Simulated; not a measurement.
Starting geometry of a relaxation of a model of amorphous Si30N40C, as a machine-learned potential (CHGNet) left it. It is a model cell: composition and starting density were chosen by hand, and all elements were melted together.

```
CN40Si30
1.0
    9.27765     0.00000     0.00000
    0.00000     9.27765     0.00000
    0.00000     0.00000     9.27765
Si N C
30 40 1
Cartesian
  6.32647   1.69684   3.98311
  5.72335   8.21559   5.06496
  3.92332   3.97266   6.24122
  4.76301   6.05803   7.00839
  0.01177   5.49796   7.22521
  3.16055   1.62086   8.20215
  0.88859   7.33220   8.71185
  1.36636   7.21500   2.72186
  4.31736   4.08820   9.15818
  3.31133   8.41748   6.91976
  5.92754   6.69235   0.41253
  7.78034   8.10131   7.12200
  0.04529   4.89077   4.05737
  8.70667   2.11591   4.67700
  7.02796   4.21709   5.78476
  5.47713   1.70837   0.99310
  1.35374   9.26300   4.85724
  6.52922   5.76221   3.16054
  1.11871   0.32685   0.84178
  3.74641   1.33415   5.03389
  2.20119   6.35248   5.31124
  1.73879   2.38867   2.90988
  3.49570   8.43955   0.63791
  8.75264   5.27482   1.15469
  4.27667   6.57892   2.90073
  8.27626   1.95992   1.82398
  0.19549   1.24622   7.41457
  7.67337   9.06351   9.24414
  4.22707   3.49279   3.06369
  7.35117   3.53358   8.77570
  0.66199   1.58299   1.82350
  7.59956   5.06305   4.32870
  2.66580   7.84517   8.45535
  4.99059   5.00054   2.83771
  0.24621   8.18606   3.90973
  5.50377   4.72057   6.24047
  7.98942   0.47060   7.67426
  1.47954   1.18884   8.54832
  7.06233   0.99657   0.95081
  0.52611   3.23691   3.93017
  3.89587   3.04671   4.81196
  4.64054   7.41831   1.37497
  0.37870   1.11206   5.73877
  3.45484   3.29292   7.83946
  7.49492   8.17325   5.37723
  0.73438   5.43964   5.55438
  4.88710   7.70150   6.50574
  9.20726   7.23461   7.25869
  6.74157   7.77483   8.58259
  3.50536   0.84261   6.70367
  2.89183   3.31914   2.07995
  9.20154   8.42863   0.46859
  5.73820   3.09368   9.21202
  5.40868   2.28550   2.63555
  7.15858   6.03270   1.49034
  2.70634   6.57865   3.62013
  7.88074   1.34069   3.37925
  8.26956   3.56471   0.96165
  2.15448   8.03381   5.72966
  2.39720   1.02313   3.97070
  7.13607   2.58311   5.33012
  5.25811   0.53064   4.67087
  0.52332   5.62496   9.01964
  3.21794   5.53993   6.38977
  2.11584   8.43440   1.69839
  5.65604   7.13839   3.78970
  4.93083   5.65558   8.69998
  4.10554   0.82056   0.26329
  7.94360   4.39253   7.32304
  0.39513   5.77253   2.54613
  8.35074   7.88812   4.40291
```

Computed with PBE, scalar-relativistic without spin-orbit coupling (plane waves to 420 eV, PAW). Sampling: the zone centre alone; Fermi-Dirac width 0.02 eV; no spin polarisation. The cell is held.

Cut-offs for bonds: Si-Si 2.60 Å, Si-N 2.08 Å, Si-C 2.19 Å, N-N 1.70 Å, N-C 1.76 Å, C-C 1.78 Å. Two cations that share two anions don't count as bonded, nor two that share one unless they lie closer than Si-Si 2.38 Å, Si-C 2.00 Å, C-C 1.63 Å.

Problem. What does the relaxation do?

Solution. The energy falls by 57 meV/atom in 17 steps, and the largest force component goes from 3.45 to 0.027 eV/Å. The calculation finished and met its thresholds. Stress components of up to 6.5 GPa stay. Mean coordination at one set of cut-offs (metal atoms count anions alone where O, N, F or Cl are present): Si 3.90 to 4.00, N 2.98 to 3.00, C 2.00 to 2.00. A later run seeded with moments lost them.

Problem. How do the atoms move (Å, apart from the cell's own change and a common shift)?

Solution. 
| atom | dx | dy | dz |
|---|---|---|---|
| Si9 | 0.77 | -0.09 | -0.91 |
| Si30 | 0.54 | -0.36 | -0.20 |
| N53 | 0.40 | -0.22 | -0.32 |
| Si27 | -0.19 | 0.23 | 0.19 |
| C71 | -0.18 | -0.16 | -0.21 |
| N36 | -0.03 | -0.13 | 0.26 |
| Si18 | 0.12 | 0.22 | 0.09 |
| N51 | -0.17 | 0.02 | 0.18 |
| Si17 | -0.16 | 0.03 | 0.15 |
| N43 | -0.12 | 0.10 | 0.15 |
| N60 | -0.15 | 0.01 | 0.12 |
| N31 | -0.06 | -0.10 | 0.15 |
| N64 | 0.07 | 0.05 | -0.17 |
| N40 | -0.18 | -0.02 | 0.01 |
| N37 | 0.04 | -0.11 | 0.13 |
| N66 | -0.14 | 0.00 | 0.10 |
| N44 | 0.14 | -0.02 | -0.10 |
| Si14 | -0.14 | -0.01 | 0.09 |
| N61 | -0.15 | -0.02 | 0.06 |
| Si22 | -0.10 | -0.02 | 0.13 |
| Si16 | 0.11 | 0.00 | -0.12 |
| Si3 | -0.09 | -0.01 | -0.13 |
| Si28 | 0.02 | -0.12 | 0.09 |
| Si8 | -0.11 | 0.10 | -0.01 |
| N54 | 0.00 | 0.06 | -0.13 |
| Si1 | -0.13 | 0.05 | -0.02 |
| N39 | 0.06 | -0.09 | 0.08 |
| N52 | 0.06 | -0.06 | 0.10 |
| N57 | -0.10 | -0.01 | 0.07 |
| N41 | 0.10 | -0.05 | -0.05 |
| N49 | 0.06 | -0.10 | 0.02 |
| N56 | -0.07 | 0.07 | -0.06 |
| N62 | -0.10 | 0.01 | -0.05 |
| N58 | 0.11 | -0.03 | 0.01 |
| N35 | -0.08 | -0.02 | 0.08 |
| Si29 | -0.03 | 0.05 | -0.09 |
| N69 | 0.07 | 0.05 | -0.07 |
| N47 | -0.03 | 0.09 | 0.06 |
| Si4 | -0.04 | 0.10 | 0.01 |
| Si21 | -0.02 | 0.07 | -0.07 |
| N48 | 0.08 | 0.05 | -0.04 |
| N32 | -0.05 | -0.02 | 0.08 |
| N50 | -0.09 | 0.03 | 0.01 |
| Si26 | -0.02 | 0.01 | 0.09 |
| Si20 | -0.09 | -0.03 | 0.01 |
| N65 | 0.05 | 0.06 | 0.02 |
| N67 | 0.08 | -0.01 | -0.03 |
| N38 | -0.01 | 0.04 | 0.07 |
| Si12 | 0.05 | 0.03 | -0.04 |
| Si5 | 0.02 | 0.06 | -0.03 |
| Si10 | -0.05 | 0.04 | 0.03 |
| N45 | -0.05 | -0.04 | 0.00 |
| N68 | 0.03 | 0.03 | -0.05 |
| Si11 | 0.03 | -0.05 | 0.03 |
| Si2 | -0.02 | 0.05 | 0.02 |
| Si19 | 0.01 | 0.04 | 0.04 |
| Si23 | 0.04 | 0.02 | 0.03 |
| N63 | -0.03 | 0.03 | -0.03 |
| N59 | -0.02 | 0.03 | 0.03 |
| N34 | 0.01 | 0.04 | 0.03 |
| Si15 | -0.02 | -0.03 | 0.03 |
| N46 | 0.04 | 0.02 | -0.02 |
| Si13 | -0.04 | 0.00 | 0.01 |
| N55 | 0.03 | 0.01 | 0.04 |
| Si25 | -0.04 | -0.01 | 0.00 |
| Si6 | -0.03 | 0.03 | 0.01 |
| N70 | -0.03 | 0.00 | 0.03 |
| Si24 | 0.02 | -0.04 | 0.00 |
| N33 | -0.01 | 0.02 | 0.02 |
| Si7 | 0.01 | 0.01 | 0.02 |
| N42 | 0.02 | 0.00 | 0.00 |
